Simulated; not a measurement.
# Worked sum: energy of one form of HfO2 over another

Consider the energy of one form of HfO2 over another. The value is E(A) − E(B), in meV per atom.

A: HfO2 (Pca2₁), 12 atoms in the cell.
```yaml
crystal:
  lattice:
    - [0.00000, 5.06906, 0.00000]
    - [0.00000, 0.00000, 5.10114]
    - [5.29359, 0.00000, 0.00000]
  atoms:
    - { symbol: Hf, position: [0.26630, 0.24000, 0.03260] }
    - { symbol: Hf, position: [0.73370, 0.74000, 0.96740] }
    - { symbol: Hf, position: [0.26630, 0.74000, 0.46740] }
    - { symbol: Hf, position: [0.73370, 0.24000, 0.53260] }
    - { symbol: O, position: [0.06761, 0.38315, 0.36541] }
    - { symbol: O, position: [0.93239, 0.88315, 0.63459] }
    - { symbol: O, position: [0.06761, 0.88315, 0.13459] }
    - { symbol: O, position: [0.93239, 0.38315, 0.86541] }
    - { symbol: O, position: [0.46279, 0.48984, 0.72923] }
    - { symbol: O, position: [0.53721, 0.98984, 0.27077] }
    - { symbol: O, position: [0.46279, 0.98984, 0.77077] }
    - { symbol: O, position: [0.53721, 0.48984, 0.22923] }
```

B: HfO2 (P2₁/c), 12 atoms in the cell.
```xyz
12
Lattice="5.1608 0.0000 -0.0047 0.0000 5.2123 0.0000 -0.8924 0.0000 5.2767" Properties=species:S:1:pos:R:3 pbc="T T T"
Hf     0.7909     4.9889     3.7368
Hf     3.0313     2.3827     4.1735
Hf     1.2371     2.8295     1.0985
Hf     3.4775     0.2234     1.5351
O      4.6789     1.7133     0.7955
O      0.0357     4.3194     1.8381
O     -0.4105     3.4990     4.4765
O      4.2327     0.8928     3.4339
O      1.8925     1.3407     2.5135
O      2.8221     3.9468     0.1202
O      2.3759     3.8716     2.7585
O      1.4463     1.2655     5.1518
```

Method: PAW, neutral cells at 0 K with nuclei at rest, on structures from PBE. The program runs with its default PAW set. Other levels take these structures. The lattices are those relaxed with PBE, so at other levels the solids can be strained. A dispersion term (D3(BJ), or D4 for r2SCAN) was computed beside these levels and is taken off wherever the name lacks it. The runs are scalar-relativistic, without spin-orbit coupling.

Total energies of the cells in eV, at zero smearing width. They compare only within one column; the weights balance every element.

```csv
cell,atoms,weight,r2SCAN
A: HfO2 (Pca2₁),12,+1,-67505.43068
B: HfO2 (P2₁/c),12,−1,-67505.67814
```

r2SCAN: (-67505.43068) − (-67505.67814) = 0.247 eV; dividing by 12 atoms gives 21 meV/atom.

What follows from the r2SCAN value: Against the thermal energy at 300 K, k_BT = 25.9 meV, the difference of 20.6 meV per atom is 0.80 k_BT. To turn the order at 1000 K, where k_BT = 86.2 meV, the higher one would need 0.24 k_B per atom more entropy.
